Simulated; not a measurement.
Start from BaTiO3 (space group R3m, No. 160; a = 5.6802 Å, c = 6.9948 Å (hexagonal axes)).

Calculations: r2SCAN, PAW, 500 eV (no SOC), earlier PAW set.

Carriers are added at fixed cell with a uniform background; the Fermi–Dirac width is that of 300 K.

One change was made to it. Results:

The largest internal atomic displacement is 0.142 Å; the gap between the host's bands falls by 0.32 eV to 2.55 eV; the Fermi level relative to the doped band's edge (positive inside the band; to 0.05 eV) comes out as +0.35 eV; the gap character stays indirect, T → Γ.

What was done to the base?
A) electrons 2.0×10^22 cm⁻³
B) electrons 3.0×10^21 cm⁻³
C) holes 3.0×10^21 cm⁻³
D) electrons 5.0×10^21 cm⁻³
E) holes 2.0×10^22 cm⁻³

D, electrons 5.0×10^21 cm⁻³. For comparison, the gap between the host's bands in the other runs: electrons 3.0×10^21 cm⁻³ gives 2.37 eV; electrons 2.0×10^22 cm⁻³ gives 3.72 eV; holes 2.0×10^22 cm⁻³ gives 2.63 eV; holes 3.0×10^21 cm⁻³ gives 2.85 eV.

Carriers are added with a uniform compensating background; total energy and stress of such cells depend on the potential's zero and are not compared; many-body gap narrowing is missing at this level. No phonon test of stability was made. All final runs are without spin polarisation. This is not the structure that BaTiO3 has at room temperature and ambient pressure. k-point labels follow each cell's own Brillouin zone.
